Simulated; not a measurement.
Consider K in the bcc (W type) structure (space group Im-3m, No. 229; a = 5.2794 Å).

(Cell as relaxed with PBE.)

Levels (PAW): PBE (420 eV, without spin-orbit coupling); r2SCAN (500 eV, no spin-orbit coupling).

Each level relaxes its own structure.

```
quantity                  PBE  r2SCAN
-------------------  --------  ------
volume per atom      73.58 Å³       ?
lattice parameter a   5.279 Å       ?
band gap                 zero       ?
```

**Question.** Predict the r2SCAN column.

**Answer.** 
- volume per atom, r2SCAN: 76.31 Å³
- lattice parameter a, r2SCAN: 5.344 Å
- band gap, r2SCAN: zero

PBE's volume per atom lies 2.739 Å³ below r2SCAN's (3.6 %); PBE's lattice parameter a lies 0.065 Å below r2SCAN's (1.2 %); the two agree on the band gap. Neither level is exact; r2SCAN is the comparison here, not a measurement.

No phonon test of stability was made.
